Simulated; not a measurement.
## (Sn)7/(InSb)7 zinc blende (110) superlattice on Sn (the substrate's cell is 0.1 % off cubic on its mesh, so the two in-plane strains differ)

A (110) superlattice of 7 layers of Sn and 7 of InSb (both in the zinc blende type), in-plane lattice that of Sn; the cell holds Sn14In7Sb7; the substrate's cell, relaxed on its own mesh, departs from cubic by 0.1 %.

Levels used, each named beside its values: PBE (plane waves to 420 eV, PAW); r2SCAN (plane waves to 500 eV, PAW). Geometries and values that name no level are of the first. Scalar-relativistic, without spin–orbit coupling; with elements this heavy it can move edges by tenths of an eV. Its k-point mesh 7×5×1, Fermi–Dirac width 0.01 eV.

| Quantity | Value |
|---|---|
| period | 32.89 Å |
| in-plane lattice vector | 4.710 Å |
| strain of bulk InSb held on this lattice, in plane and along the normal | +0.38 and +0.24 %, then -0.18 % |
| PBE gap of the superlattice over the mesh and listed points off it | closed, bands overlapping by 0.1 eV |
| r2SCAN gap of the superlattice over the mesh and listed points off it | under 0.05 eV |

```
CELL_PARAMETERS angstrom
      4.71039     0.00000     0.00000
      0.00000     6.65201     0.00000
      0.00000     0.00000    32.88884
ATOMIC_POSITIONS crystal
  Sn 0.00000 0.99555 0.00144
  Sn 0.50000 0.24489 0.99900
  Sn 0.50000 0.48425 0.07169
  Sn 0.00000 0.73448 0.07167
  Sn 0.00000 0.98713 0.14303
  Sn 0.50000 0.23756 0.14346
  Sn 0.50000 0.48759 0.21483
  Sn 0.00000 0.73813 0.21483
  Sn 0.00000 0.98713 0.28664
  Sn 0.50000 0.23756 0.28621
  Sn 0.50000 0.48425 0.35798
  Sn 0.00000 0.73448 0.35800
  Sn 0.00000 0.99555 0.42823
  Sn 0.50000 0.24489 0.43067
  In 0.50000 0.50529 0.49981
  Sb 0.00000 0.75720 0.50152
  In 0.00000 0.01559 0.57238
  Sb 0.50000 0.26413 0.57245
  In 0.50000 0.51268 0.64384
  Sb 0.00000 0.76177 0.64338
  In 0.00000 0.01203 0.71483
  Sb 0.50000 0.26123 0.71483
  In 0.50000 0.51268 0.78583
  Sb 0.00000 0.76177 0.78629
  In 0.00000 0.01559 0.85729
  Sb 0.50000 0.26413 0.85722
  In 0.50000 0.50529 0.92986
  Sb 0.00000 0.75720 0.92815
```
